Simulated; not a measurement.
# Response to strain in MgS

Consider MgS in the rock salt structure (space group Fm-3m, No. 225; a = 5.2297 Å). Axes: x, y, z lie along the cube axes.

Strains are applied to the cell and any free atomic positions relax; under biaxial strain the out-of-plane vector relaxes too; under stress the whole cell relaxes.

All numbers come from PBE, PAW, 420 eV (no SOC).

```json
[
 {"case": "base", "volume per atom": "17.88 Å³", "band gap": "2.76 eV", "space group": "Fm-3m (No. 225)"},
 {"case": "biaxial strain −0.27 %, plane normal [110], relaxed out of plane", "volume per atom": "17.81 Å³", "band gap": "2.74 eV", "space group": "Immm (No. 71)"},
 {"case": "biaxial strain +1.18 %, plane normal [111], relaxed out of plane", "volume per atom": "18.19 Å³", "band gap": "2.61 eV", "space group": "R-3m (No. 166)"},
 {"case": "isotropic strain −2.62 %", "volume per atom": "16.51 Å³", "band gap": "2.92 eV", "space group": "Fm-3m (No. 225)"},
 {"case": "isotropic strain +0.81 %", "volume per atom": "18.32 Å³", "band gap": "2.71 eV", "space group": "Fm-3m (No. 225)"},
 {"case": "uniaxial strain ε_xx = +4.29 %", "volume per atom": "18.65 Å³", "band gap": "2.51 eV", "space group": "I4/mmm (No. 139)"},
 {"case": "uniaxial strain ε_zz = −3.88 %", "volume per atom": "17.18 Å³", "band gap": "2.66 eV", "space group": "I4/mmm (No. 139)"},
 {"case": "tensor shear ε_xz = −0.87 %", "volume per atom": "17.88 Å³", "band gap": "(withheld)", "space group": "Immm (No. 71)"},
 {"case": "uniaxial stress, 5 GPa tension along x", "volume per atom": "18.49 Å³", "band gap": "2.45 eV", "space group": "I4/mmm (No. 139)"},
 {"case": "tensor shear ε_yz = +1.93 %", "volume per atom": "17.87 Å³", "band gap": "2.53 eV", "space group": "Immm (No. 71)"}
]
```

Question: Some entries are withheld; estimate them.

Answer: 
- tensor shear ε_xz = −0.87 %, band gap: 2.67 eV

Stability under load was not tested beyond the relaxation.
